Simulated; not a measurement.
Start from HfS2 in the CdI2 type structure (space group P-3m1, No. 164; a = 3.6057 Å, c = 5.7676 Å; layered, stacked along the Cartesian z axis). Axes: x lies along a and z along c of the hexagonal cell.

Level of theory: PBE-D3(BJ) (PAW, no spin-orbit coupling).

Strains are applied to the cell and any free atomic positions relax.

One change was made to it. Results:

The band gap goes up by 0.07 eV, from 0.85 eV to 0.92 eV; the energy grows by 5.8 meV/atom.

### Question
What was done to the base?
(A) uniaxial strain ε_xx = −0.50 %
(B) uniaxial strain ε_xx = +1.50 %
(C) uniaxial strain ε_xx = −1.50 %
(D) uniaxial strain ε_xx = +2.00 %
(E) uniaxial strain ε_xx = +2.50 %

### Answer
E, uniaxial strain ε_xx = +2.50 %. For comparison, the energy relative to the base in the other runs: uniaxial strain ε_xx = +2.00 % gives +3.7 meV/atom; uniaxial strain ε_xx = +1.50 % gives +2.1 meV/atom; uniaxial strain ε_xx = −1.50 % gives +2.3 meV/atom; uniaxial strain ε_xx = −0.50 % gives +0.2 meV/atom.

With Hf present, leaving out spin-orbit coupling can change the band edges. Whether these cells are dynamically stable was not tested.
